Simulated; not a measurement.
Electronic density of states of amorphous Sn₃₀O₆₀, density 6.45 g/cm³, on a 2×2×2 Γ-centred mesh with a Gaussian width of 0.1 eV; energies count from the Fermi level. Cell and mesh are small, so fine structure isn't converged. Level of theory: PBE, scalar-relativistic without spin-orbit coupling (plane waves to 420 eV, PAW). Sampling: a 2×2×2 Γ-centred mesh; Fermi-Dirac width 0.02 eV; no spin polarisation. The levels at the Fermi energy are partly filled. A closed spacing in one fast-quenched cell at PBE doesn't show the material to be a metal.

It comes from a melt-quench run on a machine-learned potential (CHGNet), relaxed afterwards by DFT. O atoms were pushed apart under 1.9 Å during the dynamics, to hinder bonds among them. The hot cell started wider than the set density and was brought back towards it in steps. It is the lowest in DFT energy of 4 quenches. It is a model cell: composition and starting density were chosen by hand, and all elements were melted together. No dispersion term was used. A short ab initio anneal came between quench and relaxation. Its density started from a set value of 6.39 and ended at 6.45 g/cm³. Cooling (nominally 170 K/ps over its main leg) ran many orders faster than in experiment, which tends to leave more defects and strain. A cell of this size samples the disorder only roughly. Volume and shape were free in the relaxation. On a 2×2×2 Γ-centred mesh force components of up to 0.15 eV/Å stay, since the relaxation ran on the zone centre alone.

(E - EF (eV), states/(eV atom)): (-12.00, 0.00); (-11.90, 0.00); (-11.80, 0.00); (-11.70, 0.00); (-11.60, 0.00); (-11.50, 0.00); (-11.40, 0.00); (-11.30, 0.00); (-11.20, 0.00); (-11.10, 0.00); (-11.00, 0.00); (-10.90, 0.00); (-10.80, 0.00); (-10.70, 0.00); (-10.60, 0.00); (-10.50, 0.00); (-10.40, 0.00); (-10.30, 0.00); (-10.20, 0.00); (-10.10, 0.00); (-10.00, 0.00); (-9.90, 0.00); (-9.80, 0.00); (-9.70, 0.03); (-9.60, 0.09); (-9.50, 0.19); (-9.40, 0.27); (-9.30, 0.30); (-9.20, 0.31); (-9.10, 0.34); (-9.00, 0.36); (-8.90, 0.36); (-8.80, 0.35); (-8.70, 0.34); (-8.60, 0.31); (-8.50, 0.25); (-8.40, 0.25); (-8.30, 0.26); (-8.20, 0.25); (-8.10, 0.25); (-8.00, 0.20); (-7.90, 0.19); (-7.80, 0.21); (-7.70, 0.19); (-7.60, 0.18); (-7.50, 0.19); (-7.40, 0.19); (-7.30, 0.16); (-7.20, 0.15); (-7.10, 0.15); (-7.00, 0.19); (-6.90, 0.28); (-6.80, 0.39); (-6.70, 0.43); (-6.60, 0.46); (-6.50, 0.47); (-6.40, 0.49); (-6.30, 0.47); (-6.20, 0.46); (-6.10, 0.51); (-6.00, 0.52); (-5.90, 0.49); (-5.80, 0.49); (-5.70, 0.52); (-5.60, 0.56); (-5.50, 0.55); (-5.40, 0.57); (-5.30, 0.55); (-5.20, 0.52); (-5.10, 0.56); (-5.00, 0.59); (-4.90, 0.57); (-4.80, 0.58); (-4.70, 0.59); (-4.60, 0.56); (-4.50, 0.56); (-4.40, 0.59); (-4.30, 0.60); (-4.20, 0.62); (-4.10, 0.59); (-4.00, 0.68); (-3.90, 0.67); (-3.80, 0.63); (-3.70, 0.69); (-3.60, 0.77); (-3.50, 0.82); (-3.40, 0.86); (-3.30, 0.89); (-3.20, 1.00); (-3.10, 1.00); (-3.00, 1.03); (-2.90, 1.11); (-2.80, 1.10); (-2.70, 1.01); (-2.60, 0.91); (-2.50, 0.85); (-2.40, 0.78); (-2.30, 0.75); (-2.20, 0.72); (-2.10, 0.60); (-2.00, 0.47); (-1.90, 0.36); (-1.80, 0.25); (-1.70, 0.14); (-1.60, 0.04); (-1.50, 0.01); (-1.40, 0.00); (-1.30, 0.00); (-1.20, 0.00); (-1.10, 0.00); (-1.00, 0.00); (-0.90, 0.00); (-0.80, 0.00); (-0.70, 0.00); (-0.60, 0.01); (-0.50, 0.05); (-0.40, 0.06); (-0.30, 0.03); (-0.20, 0.01); (-0.10, 0.01); (0.00, 0.05); (0.10, 0.05); (0.20, 0.04); (0.30, 0.08); (0.40, 0.10); (0.50, 0.05); (0.60, 0.03); (0.70, 0.03); (0.80, 0.05); (0.90, 0.09); (1.00, 0.11); (1.10, 0.13); (1.20, 0.16); (1.30, 0.16); (1.40, 0.17); (1.50, 0.17); (1.60, 0.17); (1.70, 0.18); (1.80, 0.21); (1.90, 0.24); (2.00, 0.29); (2.10, 0.33); (2.20, 0.30); (2.30, 0.24); (2.40, 0.23); (2.50, 0.32); (2.60, 0.34); (2.70, 0.33); (2.80, 0.29); (2.90, 0.29); (3.00, 0.28); (3.10, 0.29); (3.20, 0.31); (3.30, 0.26); (3.40, 0.17); (3.50, 0.09); (3.60, 0.02); (3.70, 0.00); (3.80, 0.00); (3.90, 0.00); (4.00, 0.00); (4.10, 0.03); (4.20, 0.07); (4.30, 0.11); (4.40, 0.13); (4.50, 0.18); (4.60, 0.21); (4.70, 0.26); (4.80, 0.32); (4.90, 0.32); (5.00, 0.31); (5.10, 0.32); (5.20, 0.33); (5.30, 0.34); (5.40, 0.34); (5.50, 0.30); (5.60, 0.29); (5.70, 0.30); (5.80, 0.33); (5.90, 0.36); (6.00, 0.38); (6.10, 0.36)
